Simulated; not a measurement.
Starting geometry of a relaxation of a model of amorphous Si39N56 on silicon (111), as a relaxation without the moments of this run left it. It is a model cell: composition and starting density were chosen by hand.

```yaml
crystal:
  lattice:
    - [7.73575, 0.00000, 0.00000]
    - [0.00000, 13.39871, 0.00000]
    - [0.00000, 0.00000, 19.84627]
  atoms:
    - { symbol: Si, position: [0.18511, 0.09384, 0.02763] }
    - { symbol: Si, position: [0.87784, 0.33442, 0.99061] }
    - { symbol: Si, position: [0.32328, 0.56907, 0.98697] }
    - { symbol: Si, position: [0.93614, 0.80426, 0.07184] }
    - { symbol: Si, position: [0.69620, 0.06059, 0.02432] }
    - { symbol: Si, position: [0.45731, 0.26837, 0.99731] }
    - { symbol: Si, position: [0.85786, 0.55714, 0.97257] }
    - { symbol: Si, position: [0.47396, 0.83851, 0.00081] }
    - { symbol: Si, position: [0.95088, 0.98362, 0.06480] }
    - { symbol: Si, position: [0.20916, 0.27036, 0.06267] }
    - { symbol: Si, position: [0.08252, 0.49848, 0.04768] }
    - { symbol: Si, position: [0.19090, 0.72094, 0.04411] }
    - { symbol: Si, position: [0.44374, 0.99531, 0.06173] }
    - { symbol: Si, position: [0.70979, 0.22743, 0.05482] }
    - { symbol: Si, position: [0.52930, 0.42897, 0.96195] }
    - { symbol: Si, position: [0.59946, 0.68976, 0.04230] }
    - { symbol: Si, position: [0.99225, 0.00221, 0.18249] }
    - { symbol: Si, position: [0.24783, 0.26622, 0.17963] }
    - { symbol: Si, position: [0.01228, 0.50785, 0.16519] }
    - { symbol: Si, position: [0.25247, 0.74348, 0.16489] }
    - { symbol: Si, position: [0.48086, 0.99618, 0.17820] }
    - { symbol: Si, position: [0.75370, 0.24626, 0.17387] }
    - { symbol: Si, position: [0.52594, 0.51218, 0.15642] }
    - { symbol: Si, position: [0.74802, 0.75427, 0.18740] }
    - { symbol: Si, position: [0.01064, 0.17192, 0.22001] }
    - { symbol: Si, position: [0.27356, 0.44099, 0.20623] }
    - { symbol: Si, position: [0.00536, 0.66775, 0.21393] }
    - { symbol: Si, position: [0.23884, 0.90450, 0.21280] }
    - { symbol: Si, position: [0.49148, 0.16700, 0.20803] }
    - { symbol: Si, position: [0.76085, 0.41800, 0.20499] }
    - { symbol: Si, position: [0.50279, 0.66260, 0.21496] }
    - { symbol: Si, position: [0.73751, 0.92398, 0.22301] }
    - { symbol: Si, position: [0.03424, 0.14938, 0.33919] }
    - { symbol: Si, position: [0.24683, 0.44773, 0.32617] }
    - { symbol: Si, position: [0.01363, 0.66616, 0.33259] }
    - { symbol: Si, position: [0.25580, 0.88396, 0.33011] }
    - { symbol: Si, position: [0.48519, 0.15211, 0.32584] }
    - { symbol: Si, position: [0.81723, 0.41513, 0.32758] }
    - { symbol: Si, position: [0.53496, 0.65996, 0.33306] }
    - { symbol: Si, position: [0.74246, 0.92847, 0.34280] }
    - { symbol: Si, position: [0.27294, 0.04410, 0.36988] }
    - { symbol: Si, position: [0.10139, 0.29791, 0.40260] }
    - { symbol: Si, position: [0.27480, 0.61220, 0.38283] }
    - { symbol: Si, position: [0.98492, 0.82816, 0.36938] }
    - { symbol: Si, position: [0.75333, 0.10285, 0.37127] }
    - { symbol: Si, position: [0.43962, 0.31645, 0.36321] }
    - { symbol: Si, position: [0.78262, 0.57200, 0.37588] }
    - { symbol: Si, position: [0.51850, 0.82065, 0.37754] }
    - { symbol: Si, position: [0.57702, 0.08886, 0.58903] }
    - { symbol: Si, position: [0.94157, 0.42915, 0.85902] }
    - { symbol: Si, position: [0.26917, 0.99776, 0.48752] }
    - { symbol: Si, position: [0.84429, 0.75724, 0.62068] }
    - { symbol: Si, position: [0.04145, 0.38103, 0.54354] }
    - { symbol: Si, position: [0.38504, 0.69713, 0.49233] }
    - { symbol: Si, position: [0.66847, 0.07500, 0.74804] }
    - { symbol: Si, position: [0.94141, 0.14218, 0.65158] }
    - { symbol: Si, position: [0.92952, 0.58667, 0.53270] }
    - { symbol: Si, position: [0.83290, 0.01536, 0.88342] }
    - { symbol: Si, position: [0.64709, 0.70947, 0.88757] }
    - { symbol: Si, position: [0.03917, 0.23186, 0.85072] }
    - { symbol: Si, position: [0.53640, 0.95322, 0.88675] }
    - { symbol: Si, position: [0.09594, 0.63943, 0.85863] }
    - { symbol: Si, position: [0.74445, 0.30390, 0.76386] }
    - { symbol: Si, position: [0.32563, 0.53770, 0.58236] }
    - { symbol: Si, position: [0.96409, 0.83376, 0.48650] }
    - { symbol: Si, position: [0.85952, 0.40915, 0.63762] }
    - { symbol: Si, position: [0.64905, 0.49764, 0.51966] }
    - { symbol: Si, position: [0.31993, 0.48333, 0.84085] }
    - { symbol: Si, position: [0.10092, 0.36086, 0.73739] }
    - { symbol: Si, position: [0.22200, 0.17698, 0.55941] }
    - { symbol: Si, position: [0.17158, 0.86914, 0.91986] }
    - { symbol: Si, position: [0.88079, 0.06786, 0.50900] }
    - { symbol: Si, position: [0.60451, 0.88472, 0.52797] }
    - { symbol: Si, position: [0.43738, 0.32090, 0.56142] }
    - { symbol: Si, position: [0.22678, 0.09402, 0.90898] }
    - { symbol: Si, position: [0.46234, 0.40507, 0.69816] }
    - { symbol: Si, position: [0.36976, 0.20343, 0.78057] }
    - { symbol: Si, position: [0.64045, 0.53008, 0.81895] }
    - { symbol: Si, position: [0.95883, 0.83116, 0.83398] }
    - { symbol: Si, position: [0.21609, 0.83160, 0.58798] }
    - { symbol: Si, position: [0.51924, 0.72941, 0.66068] }
    - { symbol: Si, position: [0.74358, 0.28917, 0.45629] }
    - { symbol: Si, position: [0.31388, 0.04342, 0.67558] }
    - { symbol: Si, position: [0.28328, 0.63218, 0.72709] }
    - { symbol: Si, position: [0.05906, 0.03698, 0.77468] }
    - { symbol: Si, position: [0.18560, 0.84029, 0.71212] }
    - { symbol: Si, position: [0.82607, 0.64876, 0.76102] }
    - { symbol: N, position: [0.45133, 0.19008, 0.56577] }
    - { symbol: N, position: [0.26564, 0.57901, 0.89624] }
    - { symbol: N, position: [0.79977, 0.55013, 0.46372] }
    - { symbol: N, position: [0.07510, 0.63266, 0.76696] }
    - { symbol: N, position: [0.67830, 0.35952, 0.68635] }
    - { symbol: N, position: [0.46930, 0.57715, 0.51993] }
    - { symbol: N, position: [0.66821, 0.03708, 0.93755] }
    - { symbol: N, position: [0.06030, 0.36521, 0.03789] }
    - { symbol: N, position: [0.13600, 0.42259, 0.81555] }
    - { symbol: N, position: [0.15839, 0.88968, 0.51372] }
    - { symbol: N, position: [0.67313, 0.98974, 0.81711] }
    - { symbol: N, position: [0.95593, 0.91196, 0.90316] }
    - { symbol: N, position: [0.60160, 0.19772, 0.77838] }
    - { symbol: N, position: [0.73746, 0.69171, 0.68484] }
    - { symbol: N, position: [0.05055, 0.79075, 0.64743] }
    - { symbol: N, position: [0.04315, 0.38981, 0.34219] }
    - { symbol: N, position: [0.11147, 0.09301, 0.50553] }
    - { symbol: N, position: [0.91986, 0.72021, 0.53772] }
    - { symbol: N, position: [0.63269, 0.81185, 0.60261] }
    - { symbol: N, position: [0.06312, 0.90465, 0.77208] }
    - { symbol: N, position: [0.72906, 0.66396, 0.97026] }
    - { symbol: N, position: [0.96438, 0.26484, 0.77037] }
    - { symbol: N, position: [0.52241, 0.79971, 0.46700] }
    - { symbol: N, position: [0.60656, 0.36375, 0.51160] }
    - { symbol: N, position: [0.35877, 0.62574, 0.64458] }
    - { symbol: N, position: [0.12808, 0.76480, 0.87003] }
    - { symbol: N, position: [0.79786, 0.74592, 0.82228] }
    - { symbol: N, position: [0.53712, 0.06258, 0.67413] }
    - { symbol: N, position: [0.40852, 0.42719, 0.61588] }
    - { symbol: N, position: [0.80126, 0.10236, 0.58673] }
    - { symbol: N, position: [0.95279, 0.32902, 0.47043] }
    - { symbol: N, position: [0.78880, 0.51770, 0.58911] }
    - { symbol: N, position: [0.32158, 0.31078, 0.73050] }
    - { symbol: N, position: [0.81367, 0.93259, 0.50519] }
    - { symbol: N, position: [0.50749, 0.44627, 0.87589] }
    - { symbol: N, position: [0.27395, 0.92143, 0.65387] }
    - { symbol: N, position: [0.24921, 0.82511, 0.99441] }
    - { symbol: N, position: [0.36498, 0.75763, 0.72962] }
    - { symbol: N, position: [0.26518, 0.08342, 0.75695] }
    - { symbol: N, position: [0.74993, 0.74544, 0.09863] }
    - { symbol: N, position: [0.26309, 0.20608, 0.85933] }
    - { symbol: N, position: [0.16188, 0.12500, 0.63515] }
    - { symbol: N, position: [0.31261, 0.97283, 0.89292] }
    - { symbol: N, position: [0.92782, 0.55388, 0.88787] }
    - { symbol: N, position: [0.21749, 0.30399, 0.54592] }
    - { symbol: N, position: [0.76854, 0.41802, 0.80570] }
    - { symbol: N, position: [0.94644, 0.31436, 0.90675] }
    - { symbol: N, position: [0.47383, 0.99396, 0.53672] }
    - { symbol: N, position: [0.00335, 0.09556, 0.85836] }
    - { symbol: N, position: [0.67442, 0.33458, 0.37722] }
    - { symbol: N, position: [0.11867, 0.51281, 0.54701] }
    - { symbol: N, position: [0.41897, 0.52004, 0.76009] }
    - { symbol: N, position: [0.55864, 0.83021, 0.91581] }
    - { symbol: N, position: [0.74922, 0.44315, 0.98070] }
    - { symbol: N, position: [0.75710, 0.15023, 0.45596] }
    - { symbol: N, position: [0.88578, 0.07316, 0.72312] }
```

Method: PBE, scalar-relativistic without spin-orbit coupling (plane waves to 420 eV, PAW). Sampling: a 2×1×1 Γ-centred mesh; Fermi-Dirac width 0.01 eV; collinear spin, started from moments on atoms (at the end a net moment of 1.0 μB; the cell has an even number of electrons and no gap on this mesh, so the moment hangs on how the few k-points are filled and may change on a denser mesh). The cell may change along c alone.

Neighbours within Si-Si 2.60 Å, Si-N 2.16 Å, N-N 1.70 Å count as bonded. Two cations that share two anions don't count as bonded, nor two that share one unless they lie closer than Si-Si 2.38 Å.

### Question
What does the relaxation do?

### Answer
The energy falls by 0 meV/atom in 5 steps, and the largest force component goes from 0.45 to 0.028 eV/Å. The calculation finished and met its thresholds. The volume changes by +0.0 %, to 2057.5 Å³ (the energy change holds a step of up to some meV/atom where a fresh plane-wave basis is taken at the new cell). Stress components of up to 5.6 GPa stay. Mean coordination at one set of cut-offs (Si-Si bonds included; crystal and film together): Si 3.86 to 3.86, N 3.04 to 3.04.

### Question
How do the atoms move (Å, apart from the cell's own change and a common shift)?

### Answer

```
atom     dx     dy     dz
----  -----  -----  -----
Si56   0.01  -0.05   0.00
Si66  -0.01   0.03   0.00
N119  -0.01   0.02   0.00
Si4    0.01   0.00   0.02
N127   0.00  -0.01   0.00
N143   0.00  -0.01   0.00
N132  -0.01   0.00   0.01
Si69   0.01   0.01   0.01
N109   0.00   0.00  -0.01
Si85   0.01  -0.01   0.00
N129   0.00  -0.01   0.00
N138  -0.01   0.00   0.00
N93   -0.01   0.00   0.00
Si67  -0.01   0.01   0.00
N96    0.00   0.00   0.01
Si53  -0.01   0.00   0.00
Si60   0.00   0.00  -0.01
Si23   0.00  -0.01   0.00
Si57   0.00   0.01   0.00
N107   0.01   0.00   0.00
N92    0.00   0.01   0.00
Si16   0.00   0.01   0.00
N141   0.00   0.00  -0.01
Si39  -0.01   0.00   0.00
Si43  -0.01   0.00   0.00
N111  -0.01   0.00   0.00
N134   0.00   0.00   0.00
Si83   0.00   0.00   0.00
Si54   0.00   0.00   0.00
Si72   0.00   0.00  -0.01
N95    0.00   0.00   0.00
Si24   0.00   0.00   0.00
Si63   0.00   0.01   0.00
Si17   0.00  -0.01   0.00
N122   0.00   0.00   0.00
N118   0.00   0.00   0.00
N126   0.00   0.00   0.00
Si26   0.00  -0.01   0.00
Si31   0.00   0.00   0.00
Si25   0.00  -0.01   0.00
Si68   0.00   0.00   0.00
Si74   0.00   0.00   0.00
N117   0.00   0.00   0.00
Si78   0.00   0.00   0.00
N103   0.00   0.00   0.00
N90    0.00   0.00   0.00
N142   0.00   0.00   0.00
Si50   0.00   0.00   0.00
N100   0.00   0.00   0.00
Si64   0.00   0.00   0.00
N133   0.00   0.00   0.00
N123   0.00   0.00   0.00
N113   0.00   0.00   0.00
N108   0.00   0.00   0.00
Si30   0.00   0.00   0.00
Si82   0.00   0.00   0.00
Si2    0.00   0.00   0.00
Si3    0.00   0.00   0.00
Si18   0.00   0.00   0.00
Si65   0.00   0.00   0.00
N105   0.00   0.00   0.00
Si80   0.00   0.00   0.00
Si47   0.00   0.00   0.00
Si79   0.00   0.00   0.00
N128   0.00   0.00   0.00
Si71   0.00   0.00   0.00
Si22   0.00   0.00   0.00
N115   0.00   0.00   0.00
N104   0.00   0.00   0.00
Si75   0.00   0.00   0.00
Si86   0.00   0.00   0.00
Si28   0.00   0.00   0.00
Si8    0.00   0.00   0.00
N121   0.00   0.00   0.00
N89    0.00   0.00   0.00
Si21   0.00   0.00   0.00
Si62   0.00   0.00   0.00
Si13   0.00   0.00   0.00
Si29   0.00   0.00   0.00
Si34   0.00   0.00   0.00
N102   0.00   0.00   0.00
N125   0.00   0.00   0.00
Si9    0.00   0.00   0.00
Si32   0.00   0.00   0.00
Si45   0.00   0.00   0.00
Si12   0.00   0.00   0.00
N91    0.00   0.00   0.00
Si42   0.00   0.00   0.00
N136   0.00   0.00   0.00
Si15   0.00   0.00   0.00
Si5    0.00   0.00   0.00
N131   0.00   0.00   0.00
N101   0.00   0.00   0.00
N137   0.00   0.00   0.00
Si84   0.00   0.00   0.00
N120   0.00   0.00   0.00
N97    0.00   0.00   0.00
N116   0.00   0.00   0.00
Si6    0.00   0.00   0.00
Si10   0.00   0.00   0.00
Si46   0.00   0.00   0.00
Si44   0.00   0.00   0.00
Si37   0.00   0.00   0.00
N106   0.00   0.00   0.00
Si70   0.00   0.00   0.00
N124   0.00   0.00   0.00
N140   0.00   0.00   0.00
N94    0.00   0.00   0.00
N139   0.00   0.00   0.00
Si38   0.00   0.00   0.00
Si33   0.00   0.00   0.00
Si76   0.00   0.00   0.00
Si41   0.00   0.00   0.00
Si14   0.00   0.00   0.00
Si81   0.00   0.00   0.00
Si55   0.00   0.00   0.00
N114   0.00   0.00   0.00
Si52   0.00   0.00   0.00
Si40   0.00   0.00   0.00
N88    0.00   0.00   0.00
Si49   0.00   0.00   0.00
Si51   0.00   0.00   0.00
Si87   0.00   0.00   0.00
N99    0.00   0.00   0.00
Si35   0.00   0.00   0.00
Si77   0.00   0.00   0.00
N130   0.00   0.00   0.00
N110   0.00   0.00   0.00
Si20   0.00   0.00   0.00
Si1    0.00   0.00   0.00
N135   0.00   0.00   0.00
Si48   0.00   0.00   0.00
Si59   0.00   0.00   0.00
Si7    0.00   0.00   0.00
Si19   0.00   0.00   0.00
Si73   0.00   0.00   0.00
N98    0.00   0.00   0.00
Si61   0.00   0.00   0.00
Si27   0.00   0.00   0.00
Si11   0.00   0.00   0.00
Si58   0.00   0.00   0.00
N112   0.00   0.00   0.00
Si36   0.00   0.00   0.00
```
